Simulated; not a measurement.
ZnSiP2: tensor shear ε_xz = +0.40 %

Consider ZnSiP$_{2}$ in the chalcopyrite structure (space group I-42d, No. 122; a = 5.419 Å, c = 10.540 Å). Axes: x, y, z lie along a, b, c of the conventional cell.

One thing is altered: a pure shear with ε_xz = ε_zx = 0.0040, atoms relaxed at fixed cell.

The values are results of PBE (PAW; 420 eV plane waves; spin-orbit coupling left out), not measurements. Γ-centred 9×9×9 mesh, Fermi–Dirac width 0.05 eV.

The volume per atom remains 19.34 Å³ and the space group goes from I-42d (No. 122) to C2 (No. 5). The shortest interatomic distance falls by 0.003 Å (2.272 Å → 2.269 Å) and the energy is nearly the same. The pressure (mean of the normal stresses, compression positive) stays 0.00 GPa and the band gap stays essentially unchanged (1.36 eV against 1.35 eV). The gap character stays direct at Γ and the electron mass becomes 1.5 mₑ along z, 0.26 mₑ across (at Γ) (base: 1.5 mₑ along c, 0.26 mₑ across (at Γ)). The valence-band top at Γ (three highest levels, from the VBM) goes from 0.00, -0.13, -0.13 eV to 0.00, -0.14, -0.14 eV and the stress (xx, yy, zz, yz, xz, xy; compression positive) comes out as (0.01, 0.00, 0.00, 0.00, -0.56, 0.00) GPa.

Final structure:

```
ZnSiP2
1.0
   -2.68819     2.70926     5.25899
    2.73034    -2.70926     5.28066
    2.68819     2.70926    -5.25899
Zn Si P
2 2 4
Direct
  0.00082   0.00013   0.00095
  0.75082   0.24987   0.50069
  0.50033   0.49978   0.00011
  0.25033   0.75022   0.50055
  0.87423   0.85752   0.48210
  0.14175   0.62500   0.01675
  0.37457   0.39248   0.51670
  0.60714   0.12500   0.98214
```

The cells carry an imposed strain or load. Masses are band curvatures over ±0.01 Å⁻¹ around the edge. Stability against distortions was not tested. Labels are those of the standard path for the cell's own space group.
